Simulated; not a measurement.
System: interstitial H in KCl (Fm-3m) (charge state +1). The step: several atoms move together, H the farthest; the atom moves 2.24 Å along (-0.25, -0.25, 0.00) of the unit cell; the moving atom starts with neighbours Cl at 1.57, Cl at 1.58 Å and ends with Cl at 1.57, Cl at 1.58 Å. DFT values are from the program (plane-wave PAW, 420 eV unless said) in a cell of 64 host sites, spin-restricted, static, with no finite-size correction. The charge state is imposed; whether it is stable for some Fermi level was not computed. Sites that were not tried may lie lower. For the PBE band: the saddle point's order was not checked, and it lies on a symmetry element of the cell, where a band can be held.

```tsv
Level	Forward barrier (eV)	Cost of the band or of the saddle's single point
PBE, the Γ point alone, band relaxed	0.35	around 25 core-minutes (rough)
PBE, a 2×2×2 k-point mesh shifted by half a step, same geometries	0.35	very roughly 5 core-minutes
r2SCAN at 500 eV, the Γ point alone, same geometries	___	roughly 110 core-seconds
```

Fill in the missing entries.


- r2SCAN at 500 eV, the Γ point alone, same geometries, Forward barrier (eV): 0.31

The program is a quantum-chemistry and plane-wave code.
